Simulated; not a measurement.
Consider MgS in the rock salt structure (space group Fm-3m, No. 225).

```
CELL_PARAMETERS angstrom
      0.00000     2.61483     2.61483
      2.61483     0.00000     2.61483
      2.61483     2.61483     0.00000
ATOMIC_POSITIONS crystal
  S  0.00000 0.00000 0.00000
  Mg 0.50000 0.50000 0.50000
```

Cartesian axes are those of the cell as printed.

Level of theory: DFT with PBE, PAW potentials and a 420 eV plane-wave cutoff, no spin-orbit coupling.

Perturbation: tensor shear ε_xz = −0.87 % (engineering shear γ = -0.0174); the atoms relax in the strained cell.

Task: Predict the stress tensor and what it implies for the stiffness.

Result: Stress of the strained cell less that of the base (GPa, compression positive):
```
   0.01    0.00    0.94
   0.00   -0.01    0.00
   0.94    0.00    0.01
```

Then −Δσ/γ with γ = 2ε = -0.0174 gives relaxed-ion elastic constants: C55 ≈ 54 GPa.

No phonon test of stability was made.
